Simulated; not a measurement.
## From total energies to the order of phases: HfO2 with one La and one F

Cells of 16 cation and 32 anion sites of HfO2, atoms and cell relaxed at PBE from the phase named, static lattice at 0 K. Energies are per cation site over the monoclinic cell of the same make-up. Metal guests replace cations. N or F replaces O. Two guests sit on neighbouring sites. These are ordered model cells; other placings weren't searched. The tetragonal start left its phase on relaxing and isn't shown.

Plane-wave PAW runs of the program, PBE at 420 eV, r2SCAN at 500 eV on the PBE geometry, without spin–orbit coupling or a Hubbard term. No spin polarisation.

| phase | total energy of the cell, PBE (eV) | volume (Å³) | highest filled to lowest empty level, PBE (eV) | space group at the end |
|---|---|---|---|---|
| monoclinic | -260555.703 | 582.1 | 4.10 | P1 |
| polar orthorhombic | -260554.663 | 562.5 | 4.33 | P1 |
| antipolar orthorhombic | -260554.876 | 556.5 | 4.23 | P1 |

Give each phase's energy per cation site against the monoclinic cell, and name the lowest of the phases shown.


- polar orthorhombic: (-260554.663 − (-260555.703)) eV / 16 = +65 meV
- antipolar orthorhombic: (-260554.876 − (-260555.703)) eV / 16 = +52 meV

The monoclinic cell is the lowest of those shown, at 0 K; surfaces, strain and heat, which films add, aren't in these numbers. On the same geometries r2SCAN gives +46 meV (polar orthorhombic), +25 meV (antipolar orthorhombic).
